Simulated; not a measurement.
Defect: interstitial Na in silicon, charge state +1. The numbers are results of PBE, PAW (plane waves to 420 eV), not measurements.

64-site cell at the relaxed PBE lattice, a 2×2×2 k-point mesh shifted by half a step, smearing 0.01 eV, spin-restricted, no finite-size correction. Static, classical nuclei. The charge state is imposed; whether it is stable for some Fermi level was not computed. Sites that were not tried may lie lower.

Barriers: single points on a 3×3×3 k-point mesh shifted by half a step at the bands' geometries.

The only route run: a direct jump of one Na atom; the atom moves 2.36 Å along (0.25, -0.25, -0.25) of the unit cell; the moving atom starts with neighbours 4 Si at 2.52, 6 Si at 2.79 Å and ends with 4 Si at 2.52, 6 Si at 2.79 Å. Its barrier is 1.10 eV. The saddle point's order was not checked, and it lies on a symmetry element of the cell, where a band can be held. The defect has 4 equivalent sites to jump to, 2.36 Å away. Attempt frequency: take 10 THz as a typical guess.

**Question.** Estimate the defect's diffusion coefficient at 1200 K, how far it wanders in 10 years, and how much an error of 0.1 eV in the barrier would matter.

**Answer.** kT = 0.1034 eV, so each jump happens at Γ = ν exp(−E/kT) = 1.0e13 × exp(−10.64) ≈ 2.4e+08 s⁻¹. For uncorrelated jumps in a cubic host D = z λ² Γ / 6 = 4 × (2.36e-8 cm)² × 2.4e+08 / 6 ≈ 8.9e-08 cm²/s. The root-mean-square distance is √(6Dt) ≈ 10 cm. An error of 0.1 eV changes D by a factor exp(0.1/kT) ≈ 2.6, and the distance by its square root. This is the isolated defect's own diffusivity; trapping, its concentration and zero-point motion are left out.
